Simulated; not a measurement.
# Worked sum: formation energy of H_i in Ti (hcp, P6₃/mmc)

Subject: the formation energy of H_i in Ti (hcp, P6₃/mmc). Reaction: 36 Ti (hcp) + Si4H10 (gas) → cell A + Si4H9 (gas).

A: a supercell of 36 sites of Ti (hcp, P6₃/mmc) with H off the lattice sites (6 Ti at 2.09 Å); spin state with PBE: run without spin.

Si4H10 is the branched isomer, (SiH3)3SiH, and Si4H9 is the radical (SiH3)3Si (doublet) left when the central Si loses its H, isolated in a box of 17 × 17 × 16 Å. The formation energy is thus counted from H in that Si–H bond, not from H2 gas.

Setting: static, neutral cells (PAW) whose structures rest at the PBE level. The program runs with its default PAW set. Other levels take these structures. The lattices are those relaxed with PBE, so at other levels the solids can be strained, which adds to the spread. Larger cells are relaxed from a start prepared with the learned potential CHGNet, on a coarser mesh till forces fall under 0.03 eV/Å, which some starts already meet. A D3(BJ) dispersion term was computed beside PBE and is taken off here; PBEsol was run without one. Mesh and cell size may move defect energies by 0.1 eV or more. Cell A has symmetry P-3m1 and got no random move, so less symmetric positions, which may lie lower, weren't tried.

Total energies of the cells in eV, at zero smearing width. They compare only within one column; the weights balance every element.

| cell | atoms | weight | PBE | PBEsol |
|---|---|---|---|---|
| A: Ti:H_i | 37 | +1 | -90004.27688 | -89076.12808 |
| Ti (hcp) | 36 | −1 | -89987.96185 | -89059.86657 |
| Si4H9 (gas) | 13 | +1 | -2684.37992 | -2624.36691 |
| Si4H10 (gas) | 14 | −1 | -2701.56291 | -2641.36521 |

PBE: (-90004.27688) − (-89987.96185) + (-2684.37992) − (-2701.56291) = 0.868 eV.

PBEsol: (-89076.12808) − (-89059.86657) + (-2624.36691) − (-2641.36521) = 0.737 eV.
